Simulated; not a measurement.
**Spinel CoV2O4**

Level of theory: rVV10 (PAW).

Numerical settings: plane-wave cutoff 520 eV, 12×12×12 k mesh, Fermi–Dirac smearing 0.05 eV, spin-polarised (started from parallel moments, converged to a ferrimagnetic state with V at −1.4 μB and Co at +2.1 μB), scalar-relativistic PAW data made under PBE.

Cell (relaxed at this level):

```cif
data_Co2O8V4
_chemical_formula_sum 'V4 Co2 O8'
_space_group_name_H-M_alt 'P 1'
_space_group_IT_number 1
_cell_length_a 5.94628
_cell_length_b 5.94628
_cell_length_c 5.94628
_cell_angle_alpha 60.000
_cell_angle_beta 60.000
_cell_angle_gamma 60.000
loop_
_space_group_symop_operation_xyz
  'x, y, z'
loop_
_atom_site_label
_atom_site_type_symbol
_atom_site_fract_x
_atom_site_fract_y
_atom_site_fract_z
_atom_site_occupancy
V1 V 0.62500 0.12500 0.62500 1
V2 V 0.12500 0.62500 0.62500 1
V3 V 0.62500 0.62500 0.12500 1
V4 V 0.62500 0.62500 0.62500 1
Co1 Co 0.00000 0.00000 0.00000 1
Co2 Co 0.25000 0.25000 0.25000 1
O1 O 0.38443 0.84670 0.38443 1
O2 O 0.40330 0.86557 0.86557 1
O3 O 0.38443 0.38443 0.84670 1
O4 O 0.86557 0.40330 0.86557 1
O5 O 0.38443 0.38443 0.38443 1
O6 O 0.86557 0.86557 0.86557 1
O7 O 0.84670 0.38443 0.38443 1
O8 O 0.86557 0.86557 0.40330 1
```
Starting moments (μB, in the order of the record's atoms V V V V Co Co O O O O O O O O): 2.0 2.0 2.0 2.0 3.0 3.0 0.0 0.0 0.0 0.0 0.0 0.0 0.0 0.0.

For spinel CoV2O4, the bulk modulus B0 is 179 GPa. The pressure derivative B′ of the bulk modulus is 4.0.

Note: the magnetic order is the one the run reached from its parallel start, not the outcome of a search over orders or taken from measurement; functionals without U or exact exchange can leave correlated insulators metallic, so the missing gap need not be real.

Static lattice: no zero-point or thermal effects.

Cost on a shared machine: very roughly 100 core-minutes.
